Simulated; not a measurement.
## Step by step: surface energy of the Os(0001) slab, the mean of its two faces

Consider the surface energy of the Os(0001) slab, the mean of its two faces. Reaction: 12 Os (hcp) → cell A.

A: a slab of Os (hcp, P6₃/mmc) cut along (0001), 12 atoms, hexagonal cell of 2.75 Å (6.6 Å²), symmetry P-3m1 within 0.02 Å, 23.8 Å thick under 16 Å of vacuum, in-plane vectors held at the crystal's; planes from bottom to top: Os × 12; all atoms within 0.5 Å of the crystal's sites, in a cell too small to show a reconstruction; spin state with PBE: run without spin.

Setting: static, neutral cells (PAW) whose structures rest at the PBE level. The program runs with its PAW set soft_1. Other levels take these structures. The lattices are those relaxed with PBE, so at other levels the solids can be strained, which adds to the spread. A dispersion term (D3(BJ), or D4 for r2SCAN) was computed beside these levels and is taken off wherever the name lacks it. The runs are scalar-relativistic, without spin-orbit coupling.

Total energies of the cells in eV, at zero smearing width. They compare only within one column; the weights balance every element.

```tsv
cell	atoms	weight	r2SCAN	LDA
A: Os(0001) slab	12	+1	-136783.13605	-133431.12801
Os (hcp)	2	−6	-22797.63321	-22239.00894
```

r2SCAN: (-136783.13605) − 6 × (-22797.63321) = 2.6632 eV; dividing by 2 × 6.571 Å² and converting at 16.022 J/m² per eV/Å² gives 3.25 J/m².

LDA: (-133431.12801) − 6 × (-22239.00894) = 2.9256 eV; dividing by 2 × 6.571 Å² and converting at 16.022 J/m² per eV/Å² gives 3.57 J/m².
